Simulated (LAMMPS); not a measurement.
LAMMPS 22 Jul 2025, classical MD, Buckingham with full ionic charges: MgO, 13824 atoms.

```text
units metal
atom_style charge
read_data unit.data
replicate 12 12 12
pair_style buck/coul/long 10.0
pair_coeff 1 1 0.0 1.0 0.0
pair_coeff 1 2 1428.5 0.2945 0.0
pair_coeff 2 2 22764.0 0.149 27.88
kspace_style pppm 0.0001
velocity all create 2400 4928 dist gaussian loop geom
fix 1 all nve
fix 2 all langevin 1200 1200 0.04 9876 zero yes
timestep 0.001
thermo 100
run 300
reset_timestep 0
write_restart start.rst
```

```text
read_restart start.rst
pair_style buck/coul/msm 10.0
pair_coeff 1 1 0.0 1.0 0.0
pair_coeff 1 2 1428.5 0.2945 0.0
pair_coeff 2 2 22764.0 0.149 27.88
kspace_style msm 0.0001
kspace_modify pressure/scalar no
neighbor 2.0 bin
neigh_modify every 1 delay 0 check yes
fix 1 all nve
timestep 0.001
thermo_style custom step temp pe etotal press
thermo_modify format float %.10g
thermo 100
group probe id 1:48
dump probe probe custom 1000000 forces.txt id fx fy fz
dump_modify probe sort id format float %.8g
run 500
```

```bash
# ahead of the timed run: OMP_NUM_THREADS=1 mpirun -np 48 lmp -in in.warm -log none -nocite
OMP_NUM_THREADS=1 mpirun -np 64 lmp -in in.lmp -log log.lammps -nocite
```

It runs on a single node (Arm Neoverse V2, 96 cores on 1 socket, no SMT, 1 L3 cache group).

On 64 ranks this takes 5.8 s. Wall times, medians of two to five repeats, each run alone on the node (launch to exit). Unless noted, each process is bound to its own block of adjacent cores. The build: PyPI wheel: MPICH, OPENMP and OPT packages; another build can shift the numbers. Scratch files lie in a memory file system. A preparatory run goes ahead and isn't timed.

Question: Make this run faster without changing its result beyond 1.0 meV/atom in energy, 10 meV/Å in forces on 48 atoms, 0.20 meV an atom in drift of the total energy. Keep to 64 cores.

Answer: Several could match; the one computed here: going from kspace_style = msm to kspace_style = pppm, one of the fastest of the measured ones that keep the result.

```diff
-pair_style buck/coul/msm 10.0
+pair_style buck/coul/long 10.0
-kspace_style msm 0.0001
-kspace_modify pressure/scalar no
+kspace_style pppm 0.0001
```

Time: 5.8 s to 1.1 s (5.2× as fast). The k-space grid goes from 32×32×32 to 45×45×45 and Kspace from 4.3 to 0.25 s. What the program resolved moves too: k-space grid from 32 32 32 to 45 45 45. These two results differ by: energy 0.55 meV/atom, forces on 48 atoms 0.98 meV/Å, drift of the total energy 0.0013 meV an atom. Others tried: kspace_style = pppm, kmod = fftbench no overlap no (1.1 s); kspace_style = pppm, kmod = collective yes (1.1 s); kspace_style = pppm/stagger, kmod = order 5 diff ik (default) (1.2 s); kspace_style = pppm, kmod = diff ad (1.2 s); kspace_style = pppm, kspace_accuracy = 1e-05, kmod = order 7 diff ad (1.3 s); kspace_style = pppm, kmod = order 5 diff ik (default), run_style = verlet/split, partition = ["-partition", 32, 32] (1.5 s); kspace_style = ewald, kmod = not set (4.2 s).
